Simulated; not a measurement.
The reference is ZnS in the zinc blende structure (space group F-43m, No. 216; a = 5.4435 Å). Axes: x, y, z lie along the cube axes.

(Cell as relaxed with PBE.)

Levels (PAW, earlier PAW set): PBE (420 eV, spin-orbit coupling left out); PBEsol (420 eV, scalar-relativistic without spin-orbit coupling).

Each level relaxes its own structure.

```tsv
base	PBE	PBEsol
volume per atom	20.16 Å³	19.22 Å³
lattice parameter a	5.443 Å	5.357 Å
band gap	2.01 eV	2.08 eV
```

It is then changed as follows: the cell is stretched by 0.85 % along z with no lateral relaxation, atoms relaxed at fixed cell.

```csv
quantity,PBE,PBEsol
"valley order (the lowest conduction-band minima on the path, energy above the VBM, named in the base's zone)",Γ 1.97 eV; L along [111] 3.23 eV; X along [010] 3.45 eV,(withheld)
"pressure (mean of the normal stresses, compression positive)",-0.57 GPa,(withheld)
```

Task: Predict the PBEsol column.

Result: 
- valley order (the lowest conduction-band minima on the path, energy above the VBM, named in the base's zone), PBEsol: Γ 2.03 eV; X along [010] 3.17 eV; L along [111] 3.20 eV; X along [001] 3.21 eV
- pressure (mean of the normal stresses, compression positive), PBEsol: -0.67 GPa

They order the valleys differently; PBE's pressure lies 0.094 GPa above PBEsol's. Neither level is exact; PBEsol is the comparison here, not a measurement.

The cells carry an imposed strain or load. Whether these cells are dynamically stable was not tested.
